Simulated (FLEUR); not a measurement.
Input and output of a self-consistent single point for ScCuO₂ (P6_3/mmc, 8 atoms in the cell) (FLEUR).

Method: LDA (Perdew-Zunger), all-electron FLAPW (FLEUR), scalar-relativistic valence.

```
CELL_PARAMETERS angstrom
      3.22138     0.00000     0.00000
     -1.61069     2.78980     0.00000
      0.00000     0.00000    11.38010
ATOMIC_POSITIONS crystal
  Sc 0.00000 0.00000 0.00000
  Sc 0.00000 0.00000 0.50000
  Cu 0.66667 0.33333 0.75000
  Cu 0.33333 0.66667 0.25000
  O  0.33333 0.66667 0.41034
  O  0.66667 0.33333 0.58966
  O  0.66667 0.33333 0.91034
  O  0.33333 0.66667 0.08966
```

Reference input (self-consistent single point, DFT, LDA (Perdew-Zunger), all-electron FLAPW (FLEUR), scalar-relativistic valence): Kmax = 4.7 1/bohr; GmaxXC = 14.1 1/bohr; xcFunctional = pz; jspins = 1; l_soc = F; mode = hist; fermiSmearingEnergy = 0.00183747 Htr; mesh (inpgen div1-3) = 11 11 3; inpgen gamma flag = false; Gmax = 14.1 1/bohr; numbands = 0; maxIterBroyd = 40. This run's input differs from it in these lines:

```diff
@@ -21,3 +21,3 @@
 &exco xctyp='pz' /
-&kpt div1=11 div2=11 div3=3 /
+&kpt div1=5 div2=5 div3=2 gamma=t /
 &end /
```

Log, with long lists cut:

```
 Iteration:     1   Distance:      41.31476991 me/bohr^3
 Iteration:     2   Distance:      23.51137236 me/bohr^3
 Iteration:     3   Distance:      17.37453704 me/bohr^3
 Iteration:     4   Distance:      11.76288541 me/bohr^3
 Iteration:     5   Distance:      10.52550668 me/bohr^3
   [... 11 lines left out ...]
 Iteration:    17   Distance:       0.00031284 me/bohr^3
 Iteration:    18   Distance:       0.00001530 me/bohr^3
 Iteration:    19   Distance:       0.00002607 me/bohr^3
 Iteration:    20   Distance:       0.00000188 me/bohr^3
 Reset of history
 Run finished successfully
 Stop message:
   Structural relaxation: new displacements generated

[file out, last iteration]
             iter=     21
[...]
          total density-effective poten   -8.1145048581E+03
          total charge density-energy d   -2.3703014934E+02
 Updated energy parameters for spin:           1
[...]
 fermi energy and band-weighting factors:

[...]
FERMIE:
          first approx. to ef    (T=0)  :   0.294005 htr   (energy of the highest occ. eigenvalue)
          number of occ. states  (T=0)  :        340
          first approx. to seigv (T=0)  :  -8.463270 htr
          sum of weights of occ. states :  34.000000
          sum of semicore charge        :   0.000000 e
FERHIS:  Fermi-Energy by histogram:
          bandgap                     :   0.088972 htr
   [... lines left out ...]
          charge neutrality (T=0)     :   0.000000    (zero if the highest occ. eigenvalue is "entirely" occupied)
 Direct bandgap for spin            1 :    9.7067406851747973E-002  Htr
 ---->    free energy=                     -5129.5110806680 htr
   [... lines left out ...]
 TOTAL FORCE FOR ATOM TYPE=  1  X=  0.000   Y=  0.000   Z=  0.000
                       FX_TOT= 0.000000 FY_TOT= 0.000000 FZ_TOT= 0.000000
 TOTAL FORCE FOR ATOM TYPE=  2  X= -3.044   Y=  1.757   Z= -5.376
                       FX_TOT= 0.000000 FY_TOT= 0.000000 FZ_TOT= 0.000000
 TOTAL FORCE FOR ATOM TYPE=  3  X=  3.044   Y= -1.757   Z=  8.824
                       FX_TOT= 0.000000 FY_TOT= 0.000000 FZ_TOT= 0.002025
```

The run converged in 20 iterations. FLEUR gives forces in its relaxation mode, with a further iteration, so its stop message speaks of a relaxation. Against the reference run the free energy falls by 4.1 meV/atom and the gap on the mesh goes from 2.364 to 2.421 eV.

The starting cell comes from a database of computed structures (which also holds hypothetical and non-ambient phases and stackings), without a prior relaxation at this level. Values depend on the basis (sphere radii, cutoffs, local orbitals), which need not be converged.

Cost on one core of a shared machine: roughly 2 min.
